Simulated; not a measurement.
Input:

```yaml
crystal:
  lattice:
    - [3.58111, 0.00000, 0.00000]
    - [0.00000, 3.58111, 0.00000]
    - [0.00000, 0.00000, 3.58111]
  atoms:
    - { symbol: Dy, position: [0.00000, 0.00000, 0.00000] }
    - { symbol: Sc, position: [0.50000, 0.50000, 0.50000] }
    - { symbol: O, position: [0.00000, 0.50000, 0.50000] }
    - { symbol: O, position: [0.50000, 0.50000, 0.00000] }
    - { symbol: O, position: [0.50000, 0.00000, 0.50000] }
```

Spin-polarised, with starting moments of sign Dy+ Sc0 O0 O0 O0.

Computed with plane-wave PAW DFT at the PBEsol level (unnamed code 420 eV), spin-orbit coupling left out. Γ-centred 12×12×12 mesh, Fermi–Dirac width 0.05 eV.

Problem. Estimate the largest site moment.

Solution. 4.8 μB.

Problem. Estimate the band gap.

Solution. Zero at this level: without a Hubbard U, partly filled minority-spin Dy 4f bands lie at the Fermi level.

The f-shell occupation is the one the SCF found; it was not checked against other f-shell states. Each relaxation kept the symmetry of its starting cell; stability was not tested. The cell is a hypothetical ideal cubic perovskite relaxed at 100 GPa; at ambient pressure DyScO3 is an orthorhombic perovskite with tilted octahedra, and an insulator. No Hubbard U is applied, and the spin state is the run's own (DyScO3 ferromagnetic); correlation may make the real material an antiferromagnetic insulator.
